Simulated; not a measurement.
We consider ZnSnP2 (I-42d, No. 122, 8 atoms in the cell; start mp-4175), described by r²SCAN+rVV10 (plane waves, PAW).

Numerical settings: plane-wave cutoff 560 eV, 8×8×8 k mesh, Fermi–Dirac smearing 0.01 eV, scalar-relativistic PAW data made under PBE.

Cell (relaxed at this level):

SnZnP$_{2}$ is taken in the tetragonal space group I-42d (No. 122), the chalcopyrite structure, Pearson symbol tI16. Cell: a = b = 5.631 Å, c = 11.286 Å, α = β = γ = 90.00°. Zn on 4a is coordinated by 4 P at 2.370 Å (tetrahedral). Sn on 4b is coordinated by 4 P at 2.515 Å (tetrahedral). P on 8d is coordinated by 2 Zn at 2.370 Å and 2 Sn at 2.515 Å (tetrahedral). (Neighbours: up to the widest gap in distance over summed covalent radii, below 1.35, at either atom; cation-cation and far metal-metal contacts left out.)
(The calculation used a cell of 8 atoms; values per cell refer to that cell.)

Question: Predict the band gap.

Answer: 
- band gap: 1.28 eV (on the SCF k mesh)

Note: the relaxation could not lower the start's symmetry, so the cell can be a saddle point above a distorted one.

Spin–orbit coupling is not included.

Static lattice: no zero-point or thermal effects.

It cost about 3 core-minutes (a rough figure) of CPU time.

A start named mp-… is a Materials Project structure, which need not be a measured phase.
